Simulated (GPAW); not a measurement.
Band structure of BiIO (P4/nmm, 6 atoms in the cell).

```
BiIO
1.0
    4.07789     0.00000     0.00000
    0.00000     4.07789     0.00000
    0.00000     0.00000     9.78155
Bi I O
2 2 2
Cartesian
  0.00000   2.03894   8.54213
  2.03894   0.00000   1.23942
  2.03894   0.00000   6.65625
  0.00000   2.03894   3.12530
  0.00000   0.00000   0.00000
  2.03894   2.03894   0.00000
```

Method of the run: PBEsol, GPAW PAW datasets PBEsol (made by gpaw-setup) (plane waves; GPAW).

Settings: mode = pw; ecut = 950 eV; xc = PBEsol; kpts = 5 5 3; mesh shift (steps) = 0 0 0; occupations.name = fermi-dirac; occupations.width = 0 eV; nbands = -6; convergence.forces = 0.001 eV/Å; convergence.bands = -4; symmetry.symmorphic = false; symmetry.tolerance = 0.0005; maxiter = 100; bandpath_npoints = 40.

The starting cell comes from a database of computed structures (which also holds hypothetical and non-ambient phases and stackings), without a prior relaxation at this level. Its lattice was rescaled by a random factor within 2.5 % of one. Spin-orbit coupling is off.

### Question
Predict the gap along the standard path and the places of the band edges.

### Answer
The gap along the path is 1.33 eV, from a point between Z and R to Γ; the smallest direct gap on it is 1.65 eV. Another conduction valley lies within 0.1 eV, so the order of the valleys is not sure.

Levels in eV from the top of the valence band on the SCF mesh, bands 25 to 32:
```
point     25     26     27     28    29    30    31    32
-----  -----  -----  -----  -----  ----  ----  ----  ----
Γ      -0.54  -0.54  -0.44  -0.44  1.33  2.34  3.87  3.87
X      -0.69  -0.69   0.00   0.00  3.61  3.61  3.93  3.93
M      -1.50  -1.50  -0.74  -0.74  2.21  2.21  3.82  3.82
Z      -0.68  -0.51  -0.28  -0.28  1.37  1.91  3.76  3.76
R      -0.69  -0.69   0.00   0.00  3.54  3.54  3.94  3.94
A      -1.50  -1.50  -0.81  -0.81  2.56  2.56  3.89  3.89
```
